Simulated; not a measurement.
## N on the 1x1 (111) surface of fcc Pt, one in a 1x1 cell, started at the site 'hollow Pt-Pt-Pt over Pt at depth 2.3 Å'

These are PBE (plane waves to 420 eV, PAW) values and carry that method's errors.

Model: 5-atom slab, 6.9 Å thick at the start under the adsorbate (thin: gaps and levels are the slab's own), 12x12x1 mesh, Fermi-Dirac 0.1 eV, dipole correction, 2 atoms held, the rest relaxed; symmetry of the start imposed; no spin, no spin-orbit, no U, no dispersion correction. At the end it is bonded to 3 Pt. In PBE this state lies 0.21 eV over the lowest of the starts that converged ('bridge Pt-Pt (span 2.8 Å)').

The adsorption energy against ½ N2(g) is 171 kJ/mol, the work function of the top face comes out as 6.87 eV and the change of the work function is 1.19 eV. The change of the step from the bottom to the top vacuum level, against the clean slab is 1.17 eV and the energy released by relaxation is 0.41 eV. The height of the binding atom over the mean of the host atoms within 0.3 Å of the top one is 2.199 bohr and the nearest host atoms of the binding atom is Pt at 2.00 Å, Pt at 3.55 Å, Pt at 6.08 Å. The largest move of a host atom is 0.13 Å and the cost comes out as around 27 core-seconds (rough).

A negative adsorption energy means that the adsorbate is more stable on the surface than in its reference.
